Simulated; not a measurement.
Consider this model of amorphous Cu10Ni10Pd10Pt10P10.

```
CELL_PARAMETERS angstrom
      8.86896     0.00000     0.00000
      0.00000     8.86896     0.00000
      0.00000     0.00000     8.86896
ATOMIC_POSITIONS crystal
  Cu 0.82181 0.18278 0.38076
  Cu 0.50382 0.84120 0.27374
  Cu 0.35118 0.56947 0.63054
  Cu 0.81634 0.08372 0.08330
  Cu 0.57290 0.57551 0.22699
  Cu 0.62081 0.51808 0.76583
  Cu 0.93501 0.28671 0.90292
  Cu 0.33150 0.01983 0.82726
  Cu 0.53759 0.81426 0.76007
  Cu 0.35007 0.40929 0.16052
  Ni 0.06843 0.54166 0.56152
  Ni 0.40126 0.32858 0.78319
  Ni 0.21063 0.25021 0.97121
  Ni 0.92833 0.81532 0.55901
  Ni 0.12622 0.71553 0.79144
  Ni 0.78328 0.79864 0.14085
  Ni 0.37649 0.13522 0.56572
  Ni 0.02212 0.74770 0.28247
  Ni 0.65623 0.26676 0.89732
  Ni 0.11215 0.53277 0.03765
  Pd 0.63025 0.28882 0.19185
  Pd 0.26557 0.83381 0.08776
  Pd 0.83186 0.49105 0.35568
  Pd 0.62483 0.99252 0.48669
  Pd 0.82139 0.73861 0.83209
  Pd 0.55936 0.96322 0.01522
  Pd 0.30536 0.63876 0.34585
  Pd 0.80029 0.50475 0.03895
  Pd 0.77179 0.03215 0.75679
  Pd 0.00617 0.28513 0.18179
  Pt 0.34120 0.85530 0.55908
  Pt 0.60566 0.67900 0.50214
  Pt 0.22329 0.32948 0.41679
  Pt 0.08389 0.02834 0.40232
  Pt 0.38404 0.10794 0.26316
  Pt 0.03895 0.98720 0.91370
  Pt 0.11060 0.21339 0.67744
  Pt 0.82174 0.32777 0.63582
  Pt 0.38402 0.59446 0.92897
  Pt 0.52608 0.37986 0.47558
  P  0.15223 0.06506 0.14865
  P  0.45079 0.20374 0.01094
  P  0.83942 0.92272 0.34626
  P  0.12096 0.94305 0.65821
  P  0.60670 0.69403 0.99739
  P  0.08573 0.50946 0.29730
  P  0.00509 0.75181 0.02953
  P  0.17029 0.45568 0.79481
  P  0.82760 0.59057 0.60915
  P  0.58951 0.20367 0.66264
```

Level of theory: PBE, scalar-relativistic without spin-orbit coupling (plane waves to 420 eV, PAW). Neutral PBE cell, which sets geometry, pressure and energy: sampling: a 2×2×2 Γ-centred mesh; Fermi-Dirac width 0.1 eV; no spin polarisation.

Preparation: random packing, a CHGNet melt and quench, and a DFT relaxation. The hot cell started wider than the set density and was brought back towards it in steps. It is the lowest in DFT energy of 3 quenches. It is a model cell: composition and starting density were chosen by hand, and all elements were melted together. No dispersion term was used. Its density started from a set value of 11.41 and ended at 10.82 g/cm³. The quench (nominally 140 K/ps over its main leg) was far faster than any real one, so the model tends to hold more defects than a real film. A cell of this size samples the disorder only roughly. The volume was free in the relaxation, at fixed shape.

Question: Is there a gap between filled and empty levels?

Answer: 
| Item | Result |
|---|---|
| Pressure left on a 2×2×2 Γ-centred mesh after the relaxation on a coarser one | -0.10 GPa |
| Largest force and stress component on that mesh (the relaxation ran on one k-point at (1/4, 1/4, 1/4)) | 0.20 eV/Å and 0.6 GPa |
| Gap on a 2×2×2 Γ-centred mesh (PBE) | none: the bands overlap by 0.15 eV, as in a metal |

Cut-offs for bonds: Cu-Cu 3.14 Å, Cu-Ni 3.08 Å, Cu-Pd 3.36 Å, Cu-Pt 3.32 Å, Cu-P 2.86 Å, Ni-Ni 2.92 Å, Ni-Pd 3.22 Å, Ni-Pt 3.22 Å, Ni-P 2.62 Å, Pd-Pd 3.16 Å, Pd-Pt 3.32 Å, Pd-P 2.68 Å, Pt-Pt 3.20 Å, Pt-P 2.72 Å, P-P 2.57 Å.
